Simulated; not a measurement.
**Worked energetics: Si(100)-2x1:H with one OH**

Periodic model of Si(100)-2x1:H with one OH, 5 layers (cell 7.7 x 15.3 Å; k mesh 2x1x1). Level of theory: PBE-D3(BJ) (plane waves to 420 eV, PAW). The slab states were run without spin polarisation. Energies are electronic; tops by NEB or saddle search, between relaxed ends that need not be the lowest states, on an unconverged cell and mesh. The saddle order is not shown.

Consider this step: TMA exchanges a ligand with a surface O-H group and alkane forms.

The adsorption energy of TMA at the start, against the free TMA and the surface before it arrives, is -1.02 eV.

Total energies of the cell in eV (only differences have meaning):

```tsv
state	energy (eV)
start	-27823.130
top of the barrier	-27822.753
end	-27824.264
```

Q: Work out the barrier, the reaction energy, the back barrier, whether reaction or desorption wins, the rate at 373 K and the temperature at which it reaches one per second, for an assumed prefactor of 1e13 per second.

A: Barrier = -27822.753 - (-27823.130) = 0.38 eV. Reaction energy = -27824.264 - (-27823.130) = -1.13 eV. Back barrier = -27822.753 - (-27824.264) = 1.51 eV.
Against the free TMA and the slab the top lies at adsorption energy + barrier = -1.02 + 0.38 = -0.64 eV, below the separated reactants, so on energy alone an adsorbed molecule reacts more readily than it leaves.
With equal prefactors, reaction over desorption at 373 K = exp((1.02 - 0.38) / 0.0321) = about 10^8.6; desorption usually has the larger prefactor, which lowers this ratio.
With an assumed prefactor of 1e13 per second, the rate at 373 K (kT = 0.0321 eV) is 1e13 x exp(-0.38 / 0.0321) = about 10^7.9 per second, and it reaches one per second at T = 0.38 / (8.617e-5 x ln 1e13) = about 150 K. A hydrogen atom moves in this step, so zero-point energy and tunnelling, left out here, usually make it faster, above all at low temperature.

Here TMA is trimethylaluminium monomer, Al(CH3)3.
